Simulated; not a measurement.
wurtzite CdS, (0001) cell, strained to CdSe +2.0% (held in plane at the lattice of CdSe strained by +2 %): strain +6.53 and +6.53 % in plane, -5.84 % along the normal after relaxing.

```yaml
crystal:
  lattice:
    - [4.47046, 0.00000, 0.00000]
    - [-2.23523, 3.87153, 0.00000]
    - [0.00000, 0.00000, 6.43022]
  atoms:
    - { symbol: Cd, position: [0.33333, 0.66667, 0.98677] }
    - { symbol: S, position: [0.33333, 0.66667, 0.38923] }
    - { symbol: Cd, position: [0.66667, 0.33333, 0.48677] }
    - { symbol: S, position: [0.66667, 0.33333, 0.88923] }
```

Methods: PBE (plane waves to 420 eV, PAW); r2SCAN (plane waves to 500 eV, PAW); PBE with spin-orbit coupling (plane waves to 420 eV, PAW); HSE06 (plane waves to 420 eV, PAW); HSE06 with spin-orbit coupling (plane waves to 420 eV, PAW). Geometries and values that name no level are of the first. Values not marked SOC have no spin–orbit coupling; PBE gaps are too small against experiment. Its k-point mesh 9×9×5, Fermi–Dirac width 0.01 eV. HSE06 ran on meshes of its own (6×6×3); its edges and gaps are taken over the mesh and over extra points off it, mostly where PBE has its edges.

All levels ran on one geometry.

```
level       mesh    gap (eV)  valence edge over the mean potential (eV)  conduction edge (eV)
---------  -----  ----------  -----------------------------------------  --------------------
PBE        9×9×5        0.86                                       0.45                  1.31
r2SCAN     9×9×5        1.31                                       0.19                  1.50
HSE06      6×6×3  (withheld)                                 (withheld)            (withheld)
PBE+SOC    9×9×5        0.85                                       0.46                  1.31
HSE06+SOC  6×6×3  (withheld)                                 (withheld)            (withheld)
```

**Question.** Some entries are withheld; supply them.

**Answer.** 
- HSE06, gap (eV): 1.83
- HSE06, valence edge over the mean potential (eV): -0.18
- HSE06, conduction edge (eV): 1.66
- HSE06+SOC, gap (eV): 1.82
- HSE06+SOC, valence edge over the mean potential (eV): -0.16
- HSE06+SOC, conduction edge (eV): 1.66
